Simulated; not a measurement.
For SiS2 (Ibam, No. 72), LDA (PAW) gives:

- bulk modulus: 11.8 GPa
- cohesive energy: 4.99 eV/atom

Problem. What does r²SCAN (PAW) give for the same quantities?

Solution. 
- bulk modulus: 5.80 GPa (falls by 51 %)
- cohesive energy: 4.28 eV/atom (decreases by 0.71 eV/atom)

Changes are worked out from the printed values.

Unless a cell is named, each level is at its own relaxed cell (LDA 22.81, r²SCAN 26.53 Å³/atom).

Caveats: the bulk modulus is −V dP/dV from two relaxed cells at ±2 % in volume (LDA, r²SCAN). The program's density-functional and Hartree–Fock values are scalar-relativistic unless marked +SOC, with PAW data made under PBE.
